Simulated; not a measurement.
zinc blende AlP, (110) cell, strained to GaAs (held in plane at the lattice of GaAs) (the substrate's cell is 0.1 % off cubic on its mesh, so the two in-plane strains differ): strain +4.35 and +4.24 % in plane, -2.16 % along the normal after relaxing.

```xyz
4
Lattice="4.0642 0.0000 0.0000 0.0000 5.7418 0.0000 0.0000 0.0000 3.8108" Properties=species:S:1:pos:R:3 pbc="T T T"
Al     0.0000     0.0201     0.0000
P      2.0321     1.4153     0.0000
Al     2.0321     2.8910     1.9054
P      0.0000     4.2862     1.9054
```

Values marked by level come from PBE (plane waves to 420 eV, PAW); PBE with spin-orbit coupling (plane waves to 420 eV, PAW); HSE06 (plane waves to 420 eV, PAW); HSE06 with spin-orbit coupling (plane waves to 420 eV, PAW). Geometries and values that name no level are of the first. Values not marked SOC have no spin–orbit coupling; PBE gaps are too small against experiment. Its k-point mesh 8×6×8, Fermi–Dirac width 0.01 eV. HSE06 ran on meshes of its own (5×4×5, 4×3×5); its edges and gaps are taken over the mesh and over extra points off it, mostly where PBE has its edges.

All levels ran on one geometry.

| level | mesh | gap (eV) | valence edge over the mean potential (eV) | conduction edge (eV) |
|---|---|---|---|---|
| PBE | 8×6×8 | 1.37 | 2.53 | 3.89 |
| HSE06 | 5×4×5 | [?] | [?] | [?] |
| PBE+SOC | 8×6×8 | 1.37 | 2.53 | 3.89 |
| HSE06+SOC | 4×3×5 | [?] | [?] | [?] |

Problem. What belongs in the gaps?

Solution. 
- HSE06, gap (eV): 2.05
- HSE06, valence edge over the mean potential (eV): 2.06
- HSE06, conduction edge (eV): 4.11
- HSE06+SOC, gap (eV): 2.05
- HSE06+SOC, valence edge over the mean potential (eV): 2.07
- HSE06+SOC, conduction edge (eV): 4.11
